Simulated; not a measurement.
**Convergence study of the k-point mesh for P (Cm, 4 atoms in the cell)**

```
P
1.0
    1.64672    -5.21380     0.00000
    1.64672     5.21380     0.00000
    0.00000     0.00000     4.35810
P
4
Direct
  0.10170   0.89830   0.93087
  0.39830   0.60170   0.41940
  0.60170   0.39830   0.58060
  0.89830   0.10170   0.08060
```

Computed with PBE (plane waves, PAW).

Base settings: basis.ecutwfc = 420 eV; kpoints.mp_grid.grid = 8 8 6; hamiltonian.xc = pbe; hamiltonian.pseudopotentials = {kind: paw} (the program's default PAW files); scf.occupations.method = fermi_dirac; scf.occupations.width = 0.05 eV.

The second cell is the first with its lattice scaled by 0.98.

Only quantities that move along the ladder and can be compared are tabulated.

The starting cell has typed, rounded lattice constants, without a prior relaxation at this level. Its lattice was rescaled by up to half a per cent. One atom was moved a little off its site on purpose. The program's pressure includes its estimate of the finite-basis (Pulay) stress.

Steps (kpoints.mp_grid.grid): 2 2 2; 3 3 2; 3 3 3; 5 5 3; 6 6 4; 6 6 5; 7 7 5; 7 7 6; 8 8 6; 9 9 7; 10 10 7; 12 12 9; 14 14 10; 15 15 11; 18 18 13; 23 23 16; 28 28 20.

Q: What is the coarsest kpoints.mp_grid.grid that holds the pressure within 0.5 GPa of the last step, with all finer ones?

A: 5 5 3; the step before is off by 0.88 GPa.

Q: What is the coarsest kpoints.mp_grid.grid that holds the forces within 0.01 eV/Å of the last step, with all finer ones?

A: 10 10 7; the step before is off by 0.011 eV/Å.

Q: What is the coarsest kpoints.mp_grid.grid that holds the energy of the compressed cell less the first within 1 meV/atom of the last step, with all finer ones?

A: 5 5 3; the step before is off by 5.6 meV/atom.

```csv
kpoints.mp_grid.grid,free energy less the last step's (meV/atom),energy of the compressed cell less the first (meV/atom),pressure (GPa),largest difference of a force vector from the last step's (eV/Å)
2 2 2,293.72,53.46,4.84,0.424
3 3 2,54.02,43.75,3.57,0.374
3 3 3,81.61,45.90,3.87,0.203
5 5 3,14.97,40.21,3.07,0.078
6 6 4,2.94,40.71,3.06,0.030
6 6 5,2.23,40.37,3.01,0.028
7 7 5,1.57,40.48,3.01,0.027
7 7 6,1.26,40.44,3.00,0.013
8 8 6,0.69,40.12,2.99,0.009
9 9 7,0.09,40.02,2.97,0.011
10 10 7,0.09,40.10,2.97,0.009
12 12 9,-0.06,40.16,2.97,0.005
14 14 10,-0.03,40.23,2.98,0.003
15 15 11,-0.04,40.25,2.99,0.002
18 18 13,-0.02,40.27,2.99,0.001
23 23 16,-0.01,40.29,2.99,0.000
28 28 20,0.00,40.29,2.99,0.000
```

The energy difference between the two cells stays within 1 meV/atom of the last step's from 5 5 3 on, the total only from 8 8 6 on: much of the error is common to both cells and cancels.

Left out of this page: 1 run of the series stopped by limits of time or memory.

Keys are those of the program.
